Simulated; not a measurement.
Step 1 of the relaxation of B vacancy + Si on the B site in zinc-blende BAs, charge 0: positions (Å) and forces (eV/Å). Calculation: PBE, PAW (plane waves to 420 eV). 2×2×2 shifted k-points, no spin polarisation. The relaxation began from the geometry relaxed at the charge before, with small random moves.

```
63
Lattice="9.6190 0.0000 0.0000 0.0000 0.0000 -9.6190 0.0000 9.6190 0.0000" Properties=species:S:1:pos:R:3:forces:R:3 pbc="T T T"
Si    -0.0604     2.2976    -2.3036   -0.2646    0.1837   -0.2281
B      2.4540     2.4028     0.0925   -0.6489   -0.2202   -0.5001
B      2.4141    -0.0814    -2.3757   -0.1077    0.5957   -0.1487
As     1.2849     3.6810    -1.1110    0.5313    0.2703    0.6470
As     1.2780     1.1069    -3.7090    0.4013   -0.5885    0.1690
As     3.5731     1.2098    -1.2052    0.4854   -0.1879    0.1787
As     3.6149     3.6027    -3.6002   -0.0030    0.0927   -0.1121
B      0.0047     4.8645     0.0057   -0.1148   -0.4199    0.4090
B      0.0194     7.2299    -2.4254   -0.0258   -0.0146    0.7362
B      2.4107     7.2247    -0.0290    0.0773   -0.1292    0.3231
B      2.4301     4.8321    -2.4060   -0.0491    0.0143   -0.0098
As     1.1771     8.4368    -1.1168   -0.0677   -0.1217   -0.4215
As     1.2006     6.0194    -3.6036    0.3040    0.0753   -0.0880
As     3.6261     6.0232    -1.1875   -0.0751   -0.0683   -0.2250
As     3.6227     8.4106    -3.6098    0.0036   -0.2113   -0.0213
B     -0.0305    -0.0398    -4.8184    0.2249    0.0535   -0.2763
B      0.0382     2.3935    -7.1928   -0.2457   -0.0274   -0.3077
B      2.4267     2.4127    -4.8304    0.0594    0.0037   -0.0485
B      2.4107     0.0274    -7.2254   -0.1118   -0.0641    0.0086
As     1.2023     3.6062    -6.0155    0.2695    0.0724    0.0831
As     1.1441     1.1346    -8.4468    0.5815    0.2667   -0.0741
As     3.6259     1.1972    -6.0236   -0.1138    0.0149    0.0858
As     3.6249     3.6099    -8.4056    0.1997    0.1862    0.3140
B      0.0188     4.8454    -4.8349   -0.0732   -0.1042    0.0583
B     -0.0071     7.2424    -7.2353    0.2998    0.0898   -0.2473
B      2.4076     7.2164    -4.8148   -0.0694    0.0549    0.0658
B      2.4103     4.8126    -7.2144   -0.0756    0.0266   -0.0178
As     1.2112     8.4153    -6.0361   -0.1797   -0.0056    0.1392
As     1.2091     6.0363    -8.4095    0.0739    0.0259   -0.0315
As     3.6065     6.0190    -6.0092    0.0999   -0.0495   -0.0994
As     3.6019     8.4224    -8.4218    0.0794   -0.0367    0.0498
B      4.8085    -0.0047     0.0006   -0.1103    0.1924   -0.1156
B      4.8138     2.4054    -2.4062   -0.0743   -0.0682    0.1292
B      7.2087     2.3837    -0.0101   -0.3391    0.4520    0.4206
B      7.2098    -0.0086    -2.4230   -0.6264    0.0982    0.3858
As     6.0148     3.6080    -1.1989   -0.0541   -0.1050    0.0543
As     6.0078     1.2021    -3.6082    0.0788   -0.0357    0.0139
As     8.3038     0.9535    -0.9627    0.1335   -0.2271    0.1491
As     8.3211     3.7175    -3.6736    0.0293   -0.3297   -0.4252
B      4.8138     4.8123    -0.0028    0.1258   -0.0378    0.0226
B      4.8033     7.2159    -2.4078    0.0208   -0.0547    0.0175
B      7.2166     7.2237     0.0077    0.0021   -0.0223   -0.2546
B      7.1905     4.8380    -2.3955   -0.0320    0.1738    0.1611
As     5.9974     8.4037    -1.2109   -0.0379    0.0348   -0.0231
As     6.0081     6.0292    -3.6035   -0.1597   -0.0353   -0.1172
As     8.4295     6.0314    -1.2047   -0.1438    0.0304   -0.1478
As     8.4137     8.4211    -3.5553    0.1200   -0.1820   -0.8445
B      4.8238     0.0053    -4.8121   -0.1070    0.0964    0.0197
B      4.8038     2.4028    -7.2074    0.0449    0.1448   -0.0714
B      7.1897     2.3961    -4.8378    0.1149    0.1467    0.0607
B      7.2239    -0.0080    -7.2239    0.0876    0.2324   -0.2465
As     6.0025     3.6054    -6.0285    0.0257    0.0961    0.0367
As     5.9927     1.2120    -8.4014    0.0586   -0.1519   -0.0577
As     8.4319     1.2032    -6.0287   -0.1906   -0.1246    0.2385
As     8.4315     3.5938    -8.3822    0.1226    0.0187   -0.6575
B      4.8106     4.8135    -4.8159    0.0154   -0.0001    0.0861
B      4.8182     7.2265    -7.2160    0.0034   -0.0549   -0.0515
B      7.2182     7.2255    -4.8114    0.1511    0.0372    0.1169
B      7.2282     4.8175    -7.2219   -0.1372   -0.0577    0.0421
As     6.0224     8.4268    -6.0098   -0.0310   -0.2272   -0.0584
As     6.0204     6.0120    -8.4244   -0.0924    0.0175    0.1977
As     8.4253     6.0321    -6.0360   -0.2553    0.1444    0.1295
As     8.4310     8.4423    -8.4833   -0.2089    0.0205    0.3783
```

The cell's energy here lies 0.25 eV above the relaxed end, reached after 6 steps.
